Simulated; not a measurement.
**SiH3 on the 1x1 (100) surface of monoclinic HfO2 (cut with top plane 2 O), one in a 1x1 cell, started at the site 'top O'**

Host crystal: monoclinic HfO2, with a band gap (PBE, scalar-relativistic without spin-orbit coupling).

The numbers are results of PBE (plane waves to 420 eV, PAW), not measurements.

Set-up: 28 atoms, 9.3 Å thick at the start under the adsorbate (thin: gaps and levels are the slab's own); mesh 4x4x1; 0.01 eV smearing; dipole correction on; 12 atoms held, the rest relaxed; no symmetry held; spin-polarised, no spin-orbit, no U, no dispersion correction. The starting moment vanished. At the end it is bonded to O. In PBE it is, or lies within 0.03 eV of, the lowest of the starts that converged.

- adsorption energy against SiH4(g) − ½ H2(g) = 0.37 eV
- gap of the slab = none (an odd number of electrons without a moment leaves a band partly filled; the 0.12 eV between filled and empty levels on the 4x4x1 mesh is an artefact of the mesh)
- highest filled level below the top vacuum level = 2.88 eV
- change of the step from the bottom to the top vacuum level, against the clean slab = -1.10 eV
- energy released by relaxation = 0.88 eV
- height of the binding atom over the mean of the host atoms within 0.3 Å of the top one = 1.690 Å
- magnetic moment of the cell = 0.00 μB
- nearest host atoms of the binding atom = O at 1.68 Å, O at 3.05 Å, Hf at 3.42 Å
- largest move of a host atom = 0.30 Å
- caution = the clean host was not checked against rearrangement in a larger or rattled cell

A negative adsorption energy means that the adsorbate is more stable on the surface than in its reference.
